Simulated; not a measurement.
**(CdTe)4/(HgTe)16 zinc blende (110) superlattice on InSb (the substrate's cell is 0.3 % off cubic on its mesh, so the two in-plane strains differ)**

A (110) superlattice of 4 layers of CdTe and 16 of HgTe (both in the zinc blende type), in-plane lattice that of InSb; the cell holds Cd4Te20Hg16; the substrate's cell, relaxed on its own mesh, departs from cubic by 0.3 %.

Method: PBE (plane waves to 420 eV, PAW). Spin–orbit coupling is left out; with elements this heavy it can move edges by tenths of an eV. Its k-point mesh 7×5×1, Fermi–Dirac width 0.01 eV.

| Quantity | Value |
|---|---|
| period | 47.07 Å |
| in-plane lattice vector | 4.696 Å |
| strain of bulk CdTe held on this lattice, in plane and along the normal | +0.37 and +0.11 %, then -0.18 % |
| PBE gap of the superlattice over the mesh and listed points off it | under 0.05 eV |

```yaml
crystal:
  lattice:
    - [4.69647, 0.00000, 0.00000]
    - [0.00000, 6.62475, 0.00000]
    - [0.00000, 0.00000, 47.06943]
  atoms:
    - { symbol: Cd, position: [0.00000, 0.99701, 0.99994] }
    - { symbol: Te, position: [0.50000, 0.24554, 0.99994] }
    - { symbol: Cd, position: [0.50000, 0.49617, 0.04959] }
    - { symbol: Te, position: [0.00000, 0.74521, 0.04953] }
    - { symbol: Cd, position: [0.00000, 0.99617, 0.09919] }
    - { symbol: Te, position: [0.50000, 0.24521, 0.09924] }
    - { symbol: Cd, position: [0.50000, 0.49701, 0.14883] }
    - { symbol: Te, position: [0.00000, 0.74554, 0.14883] }
    - { symbol: Hg, position: [0.00000, 0.99917, 0.19861] }
    - { symbol: Te, position: [0.50000, 0.24980, 0.19882] }
    - { symbol: Hg, position: [0.50000, 0.50094, 0.24874] }
    - { symbol: Te, position: [0.00000, 0.75122, 0.24882] }
    - { symbol: Hg, position: [0.00000, 0.00109, 0.29879] }
    - { symbol: Te, position: [0.50000, 0.25183, 0.29886] }
    - { symbol: Hg, position: [0.50000, 0.50091, 0.34889] }
    - { symbol: Te, position: [0.00000, 0.75196, 0.34893] }
    - { symbol: Hg, position: [0.00000, 0.00073, 0.39901] }
    - { symbol: Te, position: [0.50000, 0.25189, 0.39903] }
    - { symbol: Hg, position: [0.50000, 0.50058, 0.44912] }
    - { symbol: Te, position: [0.00000, 0.75175, 0.44914] }
    - { symbol: Hg, position: [0.00000, 0.00049, 0.49923] }
    - { symbol: Te, position: [0.50000, 0.25165, 0.49924] }
    - { symbol: Hg, position: [0.50000, 0.50044, 0.54934] }
    - { symbol: Te, position: [0.00000, 0.75160, 0.54934] }
    - { symbol: Hg, position: [0.00000, 0.00044, 0.59944] }
    - { symbol: Te, position: [0.50000, 0.25160, 0.59944] }
    - { symbol: Hg, position: [0.50000, 0.50049, 0.64955] }
    - { symbol: Te, position: [0.00000, 0.75165, 0.64954] }
    - { symbol: Hg, position: [0.00000, 0.00058, 0.69966] }
    - { symbol: Te, position: [0.50000, 0.25175, 0.69964] }
    - { symbol: Hg, position: [0.50000, 0.50073, 0.74976] }
    - { symbol: Te, position: [0.00000, 0.75189, 0.74975] }
    - { symbol: Hg, position: [0.00000, 0.00091, 0.79988] }
    - { symbol: Te, position: [0.50000, 0.25196, 0.79985] }
    - { symbol: Hg, position: [0.50000, 0.50109, 0.84999] }
    - { symbol: Te, position: [0.00000, 0.75183, 0.84992] }
    - { symbol: Hg, position: [0.00000, 0.00094, 0.90004] }
    - { symbol: Te, position: [0.50000, 0.25122, 0.89996] }
    - { symbol: Hg, position: [0.50000, 0.49917, 0.95016] }
    - { symbol: Te, position: [0.00000, 0.74980, 0.94996] }
```
